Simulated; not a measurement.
Input:

End structure of the (113) surface of silicon, 1 pair of surface atoms bonded, H on 3 of 4 dangling bonds, none on a paired Si at depth 0.0 Å (bottom of the slab: built like the top, H on every dangling bond, free):

```
CELL_PARAMETERS angstrom
      7.73575     0.00000     0.00000
      1.93394     6.41414     0.00000
      0.00000     0.00000    32.50000
ATOMIC_POSITIONS crystal
  Si 0.08917 0.01009 0.29515
  Si 0.40347 0.00485 0.29459
  Si 0.40141 0.35596 0.30391
  Si 0.91916 0.36298 0.30437
  Si 0.13524 0.46757 0.34319
  Si 0.63757 0.44355 0.33954
  Si 0.53922 0.81004 0.35311
  Si 0.05042 0.82721 0.35523
  Si 0.27633 0.90698 0.39478
  Si 0.76883 0.91094 0.38992
  Si 0.68047 0.27254 0.40399
  Si 0.18307 0.27364 0.40548
  Si 0.41092 0.36388 0.44307
  Si 0.90739 0.36298 0.44263
  Si 0.81726 0.72881 0.45431
  Si 0.31914 0.72495 0.45710
  Si 0.54545 0.81818 0.49366
  Si 0.04545 0.81818 0.49366
  Si 0.95455 0.18182 0.50634
  Si 0.45455 0.18182 0.50634
  Si 0.68260 0.27131 0.54560
  Si 0.18089 0.27523 0.54294
  Si 0.08945 0.63624 0.55694
  Si 0.59275 0.63696 0.55737
  Si 0.81979 0.72708 0.59597
  Si 0.31736 0.72646 0.59461
  Si 0.22373 0.09264 0.60540
  Si 0.73156 0.08873 0.60990
  Si 0.96035 0.18933 0.64683
  Si 0.45090 0.17277 0.64475
  Si 0.36473 0.53325 0.65691
  Si 0.86313 0.55555 0.66034
  Si 0.09858 0.64225 0.69623
  Si 0.58287 0.63555 0.69572
  Si 0.40922 0.98631 0.70357
  Si 0.09538 0.99389 0.70527
  H  0.04212 0.91628 0.25624
  H  0.49101 0.91373 0.25487
  H  0.37184 0.46819 0.26322
  H  0.89264 0.47613 0.26381
  H  0.12878 0.52873 0.73677
  H  0.60916 0.52110 0.73612
  H  0.00875 0.08604 0.74497
```

Model: 43-atom slab, 16.3 Å thick at the start with caps and adatoms, 4x5x1 mesh, Fermi-Dirac 0.025 eV, dipole correction, 4 atoms held, the rest relaxed; no symmetry held; spin-polarised, ending with about 1.0 μB a cell; orders that need a larger cell were not tried, no spin-orbit, no U. In PBE it lies 0.02 eV a 1x1 cell over the lowest computed structure of the same composition (1 pair of surface atoms bonded, H on 3 of 4 dangling bonds, none on a one-bond Si at depth 0.4 Å).

**Question.** Give the gap of the slab on its k-mesh at the level the program with PBE.

**Answer.** 0.27 eV

**Question.** Predict the highest filled level below the top vacuum level from PBE.

**Answer.** 4.70 eV
